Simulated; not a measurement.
## Al2O3 (C2/m, No. 12, 10 atoms in the cell; start mp-7048; another space group than a measured phase of this formula)

Method: PBEsol (PAW).

Settings: plane-wave cutoff 500 eV, 14×14×8 k mesh (along the axes of the cell as run), gaussian smearing 0.02 eV, scalar-relativistic PAW data made under PBE.

Cell (relaxed at this level):

```cif
data_Al4O6
_chemical_formula_sum 'Al4 O6'
_space_group_name_H-M_alt 'P 1'
_space_group_IT_number 1
_cell_length_a 6.08359
_cell_length_b 6.08359
_cell_length_c 5.63548
_cell_angle_alpha 103.652
_cell_angle_beta 103.652
_cell_angle_gamma 27.765
loop_
_space_group_symop_operation_xyz
  'x, y, z'
loop_
_atom_site_label
_atom_site_type_symbol
_atom_site_fract_x
_atom_site_fract_y
_atom_site_fract_z
_atom_site_occupancy
Al1 Al 0.90914 0.90914 0.20366 1
Al2 Al 0.09086 0.09086 0.79634 1
Al3 Al 0.65800 0.65800 0.31741 1
Al4 Al 0.34200 0.34200 0.68259 1
O1 O 0.83834 0.83834 0.89026 1
O2 O 0.16166 0.16166 0.10974 1
O3 O 0.50497 0.50497 0.74316 1
O4 O 0.49503 0.49503 0.25684 1
O5 O 0.17326 0.17326 0.56588 1
O6 O 0.82674 0.82674 0.43412 1
```

```
Item                           Result
--------  ---------------------------
band gap  4.54 eV (on the SCF k mesh)
```

Note: the relaxation could not lower the start's symmetry, so the cell can be a saddle point above a distorted one.

Static lattice: no zero-point or thermal effects.

A start named mp-… is a Materials Project structure, which need not be a measured phase.

The program is an electronic-structure code.
